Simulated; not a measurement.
**A computed series for SiS2: pressure series**

Start from SiS2 (space group I-42d, No. 122; a = 5.652 Å, c = 8.719 Å).

Cell and atoms are relaxed at each pressure.

Method: plane-wave PAW DFT at the PBE level (unnamed code 420 eV), spin-orbit coupling left out, earlier PAW set.

For the base:

| Property | Result |
|---|---|
| Band gap | 3.27 eV |

Q: The aim is a band gap between 2.18 eV and 2.31 eV. Which of these changes reaches it?
A) pressure 7.5 GPa
B) pressure 0.7 GPa
C) pressure 3 GPa
D) pressure 1.5 GPa

A: A, pressure 7.5 GPa. It gives 2.26 eV; pressure 3 GPa gives 2.80 eV; pressure 1.5 GPa gives 3.05 eV; pressure 0.7 GPa gives 3.18 eV. Changes not listed may reach it too

Load acts through the strain it causes; cell and atoms are relaxed under it. Whether these cells are dynamically stable was not tested. No other phases were tried under pressure.
